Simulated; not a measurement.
Cell and atoms of amorphous silicon (Si₄₈):

```xyz
48
Lattice="9.8676 0.4607 0.0896 0.4607 9.9772 0.0299 0.0896 0.0299 9.6493" Properties=species:S:1:pos:R:3 pbc="T T T"
Si     8.7196     9.9549     5.4727
Si     4.3974     1.5081     6.3065
Si     3.6233     3.7829     5.8672
Si     7.2836     0.6607     1.6308
Si     2.3812     0.3187     1.8486
Si     5.8999     3.1809     8.4654
Si     5.0941     8.4713     7.2655
Si     5.7222     1.9437     2.8192
Si     1.3184     6.9104     7.0268
Si     1.7145     4.5331     7.1781
Si     2.2996     1.4111     9.4396
Si     1.9201     8.2281     1.0378
Si     1.0356     0.9814     3.6654
Si     7.4964     7.0753     4.9107
Si     2.7726     0.1598     5.0928
Si     3.2300     4.6338     1.3685
Si     4.8197     9.8849     3.3358
Si     7.3878     4.8489     5.7050
Si     7.9403     7.7892     8.8288
Si     5.4308     6.5755     8.5865
Si     9.7017     7.8101     5.2969
Si     4.8788     7.5673     2.5687
Si     8.8244     2.0669     0.6887
Si     8.2593     3.7087     8.6881
Si     6.4047     9.2379     5.4219
Si     1.8317     3.7895     9.4347
Si     9.5469     3.9984     6.3272
Si     9.0634     1.7182     6.8404
Si     6.8730     9.8842     9.2840
Si     3.1697     7.9426     6.0062
Si     4.2267     0.5068     8.4763
Si     6.7604     1.3401     7.3585
Si     6.8359     6.2548     2.7343
Si     5.3767     4.8634     6.9767
Si     9.4401     5.0671     0.5197
Si     0.7218     3.2911     4.0339
Si     0.6226     7.3783     2.8915
Si     0.3124     0.4396     8.6452
Si     2.9982     6.8777     3.9215
Si     8.7383     7.1413     1.3731
Si     9.4658    10.0121     3.2532
Si    10.2722     8.5595     8.9783
Si     2.7492     4.5209     3.7354
Si     3.7428     6.8084     0.6609
Si     9.0558     3.7022     2.3790
Si     5.1276     3.3519     1.0223
Si     6.7031     5.1597     0.4543
Si     6.9649     3.9574     3.5246
```

All values below come from PBE, scalar-relativistic without spin-orbit coupling (plane waves to 420 eV, PAW).

Preparation: random packing, a CHGNet melt and quench, and a DFT relaxation. The hot cell started wider than the set density and was brought back towards it in steps. It is the lowest in DFT energy of 2 quenches. It is a model cell: composition and starting density were chosen by hand, and all elements were melted together. No dispersion term was used. A short ab initio anneal came between quench and relaxation. Its density started from a set value of 2.40 and ended at 2.36 g/cm³. The simulated quench (nominally 230 K/ps over its main leg) is rapid and tends to freeze in more defects than a deposited or slowly cooled glass has. Values belong to this one cell and scatter from quench to quench. Volume and shape were free in the relaxation. Stress components on the final sampling reach 0.9 GPa. On a 2×2×2 Γ-centred mesh force components of up to 0.31 eV/Å stay, since the relaxation ran on one k-point at (1/4, 1/4, 1/4).

Neighbours within Si-Si 2.64 Å count as bonded.

Question: Give the coordination numbers, mean bond lengths and angles.

Answer: 
```json
{
  "Mean coordination of Si": "4.00 (2 with 3, 44 with 4, 2 with 5)",
  "Mean Si-Si bond": "2.398 Å (spread 0.059 Å, 96 counted)",
  "Bond angle at Si": "mean 107.7°, spread 16.5°"
}
```

Question: Which atoms depart from the most common coordination of their element?

Answer: Si19 has 3 (Si29 2.39 Å, Si40 2.45 Å, Si42 2.46 Å); Si25 has 3 (Si7 2.39 Å, Si1 2.42 Å, Si14 2.48 Å; Si17 at 2.70 Å just beyond); Si33 has 5 (Si22 2.36 Å, Si14 2.42 Å, Si48 2.43 Å, Si40 2.50 Å, Si47 2.53 Å); Si37 has 5 (Si12 2.42 Å, Si41 2.42 Å, Si21 2.45 Å, Si40 2.48 Å, Si39 2.64 Å).
